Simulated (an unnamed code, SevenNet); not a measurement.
For LaCl3 (P6₃/m, No. 176; structure not from a measured cell), the machine-learned potential SevenNet-l3i5 (trained on PBE and PBE+U data) gives:

| Item | Value |
|---|---|
| equilibrium lattice constant a | 7.607 Å |
| lattice parameter c | 4.366 Å |

Problem. What does r²SCAN-D4 (unnamed code, PAW) give for the same quantities?

Solution. 
- lattice constant a: 7.490 Å (decreases by 1.5 %)
- lattice parameter c: 4.380 Å (grows by 0.3 %)

Changes are worked out from the printed values.

Unless a cell is named, each level is at its own relaxed cell (SevenNet-l3i5 27.35, r²SCAN-D4 26.60 Å³/atom).

Caveats: the relaxation could not lower the start's symmetry, so the cell can be a saddle point above a distorted one (SevenNet-l3i5, r²SCAN-D4). The unnamed code's density-functional and Hartree–Fock values are scalar-relativistic unless marked +SOC, with PAW data made under PBE.
